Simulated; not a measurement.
## Pressure series in ZnCu2SnS4

Base system: ZnCu2SnS4 (space group I-4, No. 82).

```xyz
8
Lattice="-2.7342 2.7342 5.4674 2.7342 -2.7342 5.4674 2.7342 2.7342 -5.4674" Properties=species:S:1:pos:R:3 pbc="T T T"
Cu     0.0000     0.0000     0.0000
Cu     0.0000     2.7342     2.7337
Zn     2.7342     0.0000     2.7337
Sn     0.0000     0.0000     5.4674
S      1.4127     1.4561     4.0525
S      1.3215     1.2781    -1.4149
S      1.4561    -1.4127     6.8824
S      1.2781     4.1469     1.4149
```

Cell and atoms are relaxed at each pressure.

Levels (PAW): PBE (420 eV, no SOC); r2SCAN (500 eV, without spin-orbit coupling).

The base cell above is that of PBE; each level relaxes its own structures.

```
case              volume per atom, PBE  volume per atom, r2SCAN
----------------  --------------------  -----------------------
pressure 0.3 GPa              20.35 Å³                 19.75 Å³
pressure 0.7 GPa              20.23 Å³                        ?
pressure 1.5 GPa              20.01 Å³                        ?
pressure 3 GPa                19.63 Å³                 19.13 Å³
```

Question: What belongs in the blanks?

Answer: 
- pressure 0.7 GPa, volume per atom, r2SCAN: 19.65 Å³
- pressure 1.5 GPa, volume per atom, r2SCAN: 19.46 Å³

PBE lies above r2SCAN in every row, by 0.50 Å³ to 0.60 Å³. They put the cases in the same order.

Load acts through the strain it causes; cell and atoms are relaxed under it. Whether these cells are dynamically stable was not tested. All final runs are without spin polarisation.
